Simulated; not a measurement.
Input and output of a self-consistent single point for a (001) slab of TaS2 (cut from a parent of space group no. 164; 6 atoms in the cell) (unnamed code).

Level of theory: LDA (PW92), PAW files made with PBE (plane waves; the unnamed code).

```xyz
6
Lattice="3.3061 0.0000 0.0000 -1.6530 2.8631 0.0000 0.0000 0.0000 21.1991" Properties=species:S:1:pos:R:3 pbc="T T T"
Ta     0.0000     0.0000     7.5156
Ta     0.0000     0.0000    13.6835
S      1.6530     0.9544     6.0000
S      0.0000     1.9088     9.0312
S      1.6530     0.9544    12.1679
S      0.0000     1.9088    15.1991
```

Reference input (self-consistent single point, DFT, LDA (PW92), plane waves, PAW files made with PBE): kpoints.mp_grid.grid = 8 8 1; hamiltonian.xc = lda; hamiltonian.pseudopotentials = {kind: paw} (the program's default PAW files); scf.occupations.method = cold; scf.occupations.width = 0.1 eV. This run's input differs from it in these lines:

Unnamed-code input:
```diff
@@ -15,3 +15,3 @@
   mp_grid:
-    grid: [8, 8, 1]
+    grid: [18, 18, 1]
 hamiltonian:
```

Log, with long lists cut:

```
SCF iter   1: F=—  HF=-22852.411309 eV  |F-HF|=—  |Δ(HF+E_count)|=         —  Δρ=3.53e-2  dr2=3.24e0  ethr=3.10e-3  ⟨swp⟩=9.1  Hψ=6857  notcnv=0  defer=4
all-band conjugate gradients solve this SCF's bands
preconditioner: auto → LDOS
SCF iter   2: F=—  HF=-22851.956650 eV  |F-HF|=—  |Δ(HF+E_count)|=   4.55e-1  S|Δr|=    0.00e0  Δρ=2.53e-2  dr2=1.94e0  ethr=3.10e-3  ⟨swp⟩=3.7  Hψ=3457  notcnv=0  defer=41
   [... lines left out ...]
SCF iter   6: F=—  HF=-22851.284549 eV  |F-HF|=—  |Δ(HF+E_count)|=   7.74e-6  S|Δr|=    0.00e0  Δρ=3.69e-5  dr2=3.60e-6  ethr=5.76e-8  ⟨swp⟩=2.5  Hψ=2237  notcnv=0  defer=42
SCF iter   7: F=—  HF=-22851.284548 eV  |F-HF|=—  |Δ(HF+E_count)|=   4.46e-7  S|Δr|=    0.00e0  Δρ=1.07e-5  dr2=2.80e-7  ethr=7.19e-9  ⟨swp⟩=2.8  Hψ=2238  notcnv=0  defer=42
SCF iter   8: F=-22851.284549 eV  HF=-22851.284549 eV  |F-HF|=8.61e-9  |Δ(HF+E_count)|=   3.32e-8  S|Δr|=    0.00e0  Δρ=2.81e-6  dr2=1.06e-8  ethr=2.00e-10  ⟨swp⟩=15.8  Hψ=6693  notcnv=0
SCF 1 converged in 8 iterations: F = -22851.284549 eV  dr2 = 1.06e-8
Stability not checked (fill_not_monotonic)
Free energy (F): -22851.284549 eV
Internal energy: -22851.282365 eV  (E = F + TS)
E sigma→0 (E₀):  -22851.283821 eV
Entropy (-TS):   -0.002183 eV (-0.364 meV/atom)
Fermi energy:    3.570960 eV
--- Forces (eV/Å), atoms counted from 1 ---
  atom   1  Ta    -0.00000000     0.00000000     0.04354310
  atom   2  Ta     0.00000000     0.00000000    -0.04354310
  atom   3  S      0.00000000     0.00000000    -0.18356644
  atom   4  S     -0.00000000    -0.00000000     0.26041382
  atom   5  S      0.00000000     0.00000000    -0.26041382
  atom   6  S     -0.00000000    -0.00000000     0.18356644
--- Stress (GPa, compression-positive) ---
        0.157452      -0.000000      -0.000000
       -0.000000       0.157452      -0.000000
       -0.000000      -0.000000       0.480590
  P = ⅓ Tr σ = 0.2652 GPa (2.652 kbar)
  The stress holds the Pulay correction. Without it, at fixed plane waves, as pw.x and ABINIT print it: P = 0.2422 GPa
```

The run converged in 8 iterations. Against the reference run the free energy drops by 7.7 meV/atom and the largest force goes from 0.310 to 0.260 eV/Å.

The starting cell comes from a database of computed structures (which also holds hypothetical and non-ambient phases and stackings), without a prior relaxation at this level. The slab is cut from that crystal, and its faces are unrelaxed. Its lattice was rescaled in the plane by a random factor within 2.5 % of one. Spin-orbit coupling is off. Spin polarisation is off.
